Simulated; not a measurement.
## TiN, response to strain

The parent structure is TiN in the rock salt structure (space group Fm-3m, No. 225; a = 4.205 Å; relaxed with 0.1 eV smearing). Axes: x, y, z lie along the cube axes.

Strains are applied to the cell and any free atomic positions relax; under biaxial strain the out-of-plane vector relaxes too.

Calculations: PBEsol, scalar-relativistic without spin-orbit coupling.

Notes on the quantities. energy relative to the base: free energy F; pressure: mean of the normal stresses, compression positive.

```tsv
variant	energy relative to the base	pressure	space group	volume per atom
base	0 meV/atom	0.0 GPa	Fm-3m (No. 225)	9.29 Å³
biaxial strain +1.22 %, plane normal [111], relaxed out of plane	+4.9 meV/atom	-4.6 GPa	R-3m (No. 166)	9.44 Å³
isotropic strain −1.65 %	+22 meV/atom	16.6 GPa	Fm-3m (No. 225)	8.84 Å³
uniaxial strain ε_zz = −1.19 %	+2.8 meV/atom	3.8 GPa	I4/mmm (No. 139)	9.18 Å³
tensor shear ε_yz = +2.63 %	+14 meV/atom	0.2 GPa	Immm (No. 71)	9.28 Å³
```

No phonon test of stability was made. The base started in Pnma and relaxed to Fm-3m at this level. The final runs are not spin-polarised. An odd electron count without spin: TiN.
